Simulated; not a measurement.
# Mg2Sn: biaxial strain +1.50 %, plane normal [001], relaxed out of plane

Base system: Mg$_{2}$Sn (space group Fm-3m, No. 225; a = 6.747 Å; relaxed with 0.1 eV smearing). Axes: x, y, z lie along the cube axes.

Modification: biaxial strain +1.50 %, plane normal [001], relaxed out of plane (Cartesian); in-plane vectors clamped, the third vector and the atoms free.

Calculations: PBEsol, no spin-orbit coupling. Γ-centred 15×15×15 mesh, Fermi–Dirac width 0.1 eV.

| quantity | base | changed | shift |
|---|---|---|---|
| volume per atom | 25.60 Å³ | 26.08 Å³ | +0.48 Å³ |
| space group | Fm-3m (No. 225) | I4/mmm (No. 139) | – |
| shortest interatomic distance | 2.922 Å | 2.940 Å | +0.0187 Å |
| energy relative to the base (free energy F) | 0 meV/atom | +2.9 meV/atom | +2.9 meV/atom |
| pressure (mean of the normal stresses, compression positive) | 0.0 GPa | -0.8 GPa | -0.8 GPa |
| band gap | zero | zero | – |
| out-of-plane strain | – | -1.11 % | – |
| ratio −ε⊥/ε∥ | – | 0.74 | – |
| mean in-plane stress (compression positive) | – | -1.2 GPa | – |

Cost of the whole job for the changed cell (relaxation, final SCF and bands): very roughly 110 core-seconds.

Whether these cells are dynamically stable was not tested.
